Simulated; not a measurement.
The parent structure is AlP in the zinc blende structure (space group F-43m, No. 216; a = 5.470 Å).

It is then changed as follows: full substitution P → N; the structure is relaxed again.

Levels (PAW, earlier PAW set): PBEsol (420 eV, no spin-orbit coupling); r2SCAN (500 eV, spin-orbit coupling left out); HSE06 (420 eV, no spin-orbit coupling); PBEsol+SOC (420 eV, noncollinear with spin-orbit coupling); HSE06+SOC (420 eV, noncollinear with spin-orbit coupling).

One geometry, relaxed with PBEsol, under each level:

Notes on the quantities. hole mass: degenerate bands, along [100].

The valence-band top lists the three highest levels at Γ (Kramers pairs under SOC), from the VBM.

```tsv
level	band gap	lowest conduction level above the VBM at special points	valence-band top at Γ	electron mass	hole mass	pressure
PBEsol	3.19 eV	X 3.19 eV; Γ 4.06 eV; K 5.04 eV; U 5.04 eV	–	0.52 mₑ along k, 0.32 mₑ across (at X)	–	0.00 GPa
r2SCAN	3.93 eV	X 3.93 eV; Γ 4.79 eV; K 5.81 eV; U 5.81 eV	–	0.51 mₑ along k, 0.33 mₑ across (at X)	–	-1.12 GPa
HSE06	[?]	[?]	–	–	–	–
PBEsol+SOC	3.19 eV	X 3.19 eV; Γ 4.05 eV; K 5.03 eV; U 5.03 eV	0.00, 0.00, -0.02 eV	0.52 mₑ along k, 0.32 mₑ across (at X)	0.42, 1.4 mₑ (at Γ)	-0.01 GPa
HSE06+SOC	[?]	[?]	[?]	–	–	–
```

Question: Give the withheld HSE06 and HSE06+SOC results.

Answer: 
- HSE06, band gap: 4.55 eV
- HSE06, lowest conduction level above the VBM at special points: X 4.55 eV; Γ 5.50 eV; K 6.48 eV
- HSE06+SOC, band gap: 4.54 eV
- HSE06+SOC, lowest conduction level above the VBM at special points: X 4.54 eV; Γ 5.49 eV; K 6.48 eV
- HSE06+SOC, valence-band top at Γ: 0.00, 0.00, -0.02 eV

Single points use the geometry relaxed with PBEsol. Their cutoffs differ, which shifts pressures a little. HSE06 was sampled on its mesh, a few special points and the semilocal edge points, so its gap is an upper bound. The spin-orbit shifts are approximate. Effective masses come from finite differences of ±0.01 Å⁻¹. Along k means along the line from Γ to the band edge. No phonon test of stability was made. This is not the structure that AlN has at room temperature and ambient pressure.
